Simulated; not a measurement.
For cubic perovskite CsPbF3, PBEsol+SOC (PAW) gives:

- equilibrium lattice constant a = 4.810 Å
- bulk modulus B0 = 44.6 GPa
- band gap = 1.52 eV

What does PBE0 (PAW) give for the same quantities?


- lattice constant a: 4.865 Å (rises by 1.1 %)
- bulk modulus: 41.9 GPa (decreases by 6.1 %)
- band gap: 4.60 eV (rises by 3.08 eV)

Changes are worked out from the printed values.

Unless a cell is named, each level is at its own relaxed cell (PBEsol+SOC 22.26, PBE0 23.03 Å³/atom).

Levels without +SOC leave out spin–orbit coupling, which shifts energies and cells of such heavy elements.

Levels without +SOC have no spin–orbit coupling; where heavier elements are present it shifts gaps, mostly down, and can invert bands. Density-functional gaps are differences of (generalised) Kohn–Sham levels.

The program's density-functional and Hartree–Fock values are scalar-relativistic unless marked +SOC, with PAW data made under PBE.
